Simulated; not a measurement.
## A computed series for Ta: response to strain

The reference is Ta in the bcc (W type) structure (space group Im-3m, No. 229; relaxed with 0.1 eV smearing).

```xyz
1
Lattice="-1.6530 1.6530 1.6530 1.6530 -1.6530 1.6530 1.6530 1.6530 -1.6530" Properties=species:S:1:pos:R:3 pbc="T T T"
Ta     0.0000     0.0000     0.0000
```

Strains are applied to the cell and any free atomic positions relax.

Level of theory: r2SCAN (plane waves to 500 eV, PAW, spin-orbit coupling left out).

Candidates:
(a) isotropic strain −1.00 %
(b) isotropic strain −0.50 %
(c) isotropic strain −1.50 %
(d) isotropic strain −3.00 %
(e) isotropic strain −2.00 %

Notes on the quantities. energy relative to the base: free energy F.

Task: Order them by energy relative to the base, highest first.

Result: (d) isotropic strain −3.00 % (+100 meV/atom), (e) isotropic strain −2.00 % (+43 meV/atom), (c) isotropic strain −1.50 % (+24 meV/atom), (a) isotropic strain −1.00 % (+11 meV/atom), (b) isotropic strain −0.50 % (+2.6 meV/atom)

Stability against distortions was not tested. All final runs are without spin polarisation.

The program is an electronic-structure code.
